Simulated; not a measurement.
Base system: Al$_{2}$Cu (space group I4/mcm, No. 140).

```yaml
crystal:
  lattice:
    - [-3.02979, 3.02979, 2.43726]
    - [3.02979, -3.02979, 2.43726]
    - [3.02979, 3.02979, -2.43726]
  atoms:
    - { symbol: Al, position: [0.65828, 0.15828, 0.81655] }
    - { symbol: Al, position: [0.84172, 0.65828, 0.50000] }
    - { symbol: Al, position: [0.15828, 0.34172, 0.50000] }
    - { symbol: Al, position: [0.34172, 0.84172, 0.18345] }
    - { symbol: Cu, position: [0.25000, 0.25000, 0.00000] }
    - { symbol: Cu, position: [0.75000, 0.75000, 0.00000] }
```

Cartesian axes are those of the cell as printed.

The values are results of DFT with PBE, PAW potentials and a 420 eV plane-wave cutoff, spin-orbit coupling left out, not measurements.

Before the change:

```
Item       Result
--------  -------
Pressure  0.0 GPa
```

Now apply this change: uniaxial strain ε_xx = −3.76 %, all other strain components held at zero; the atoms relax in the strained cell.

Q: What happens to the largest internal atomic displacement?

A: The largest internal atomic displacement amounts to 0.025 Å.

Q: How does this affect the pressure?

A: The pressure (mean of the normal stresses, compression positive) goes from zero to 4.2 GPa.

Q: Estimate the effect on the energy relative to the base.

A: The energy goes up by 11 meV/atom.

Without a gap, meshes like the base's 12×12×12 leave anisotropic stresses uncertain by several tenths of a GPa, and small strain energies with them. Stability against distortions was not tested. All final runs are without spin polarisation.
